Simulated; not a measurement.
We look at the energy of the reaction as written. Reaction: 2 cell B → cell A. The sign is products less reactants.

Cell A: a model sheet of composition Ga2, a flat, slightly distorted honeycomb on the in-plane vectors of Ga (Cmce) (001), 2 atoms, rhombic cell of 4.50 Å (17.7 Å²), symmetry Cmmm within 0.02 Å, 0.0 Å thick under 17 Å of vacuum, in-plane vectors held at the crystal's; planes from bottom to top: Ga2, all atoms in one plane; spin state with PBE: run without spin, k-point mesh 12×12×1.
```
Ga
1.0
    4.49825     0.00000     0.00000
   -2.16291     3.94412     0.00000
    0.00000     0.00000    16.95428
Ga
2
Direct
  0.33107   0.66893   0.50000
  0.66893   0.33107   0.50000
```

Cell B: a sheet of composition Ga, 1 atom, hexagonal cell of 2.76 Å (6.6 Å²), symmetry P6/mmm within 0.02 Å, 0.0 Å thick under 16 Å of vacuum, in-plane vectors relaxed; planes from bottom to top: Ga; a model cell; spin state with PBE: run without spin, k-point mesh 24×24×1.
```yaml
crystal:
  lattice:
    - [2.75701, 0.00000, 0.00000]
    - [-1.37851, 2.38764, 0.00000]
    - [0.00000, 0.00000, 16.00000]
  atoms:
    - { symbol: Ga, position: [0.00000, 0.00000, 0.50000] }
```

Plane-wave PAW calculations with the program, its PAW set soft_1, cutoff 420 eV, 500 eV for r2SCAN. The structures are at rest with PBE, within the held lattices; other levels are single points on them. Neutral cells; Fermi-Dirac smearing of at most 0.10 eV in the solids, energies taken to zero width. The lattices are those relaxed with PBE or held as stated, so at other levels the solids can be strained, which adds to the spread. A dispersion term (D3(BJ), or D4 for r2SCAN) was computed beside these levels and is taken off wherever the name lacks it. Space groups of crystals are read within 0.01 Å. No zero-point or thermal terms. The cells' k-point meshes differ in density, so the last digit is unsettled. Cell A was started as a buckled honeycomb and relaxed to a flat one of symmetry Cmmm; it got no random move, so other distortions, which may lie lower, weren't tried. Cell B has symmetry P6/mmm within 0.02 Å and got no random move, so less symmetric positions, which may lie lower, weren't tried.

Estimate the value that r2SCAN returns for this input.

0.47 eV, for 2 cell B → cell A.

What do the other levels give, and how wide is the spread?


| Functional | value (eV) | less r2SCAN |
|---|---|---|
| PBE | 0.44 | -0.03 |

The levels shown span only 0.03 eV, too little to tell them apart.
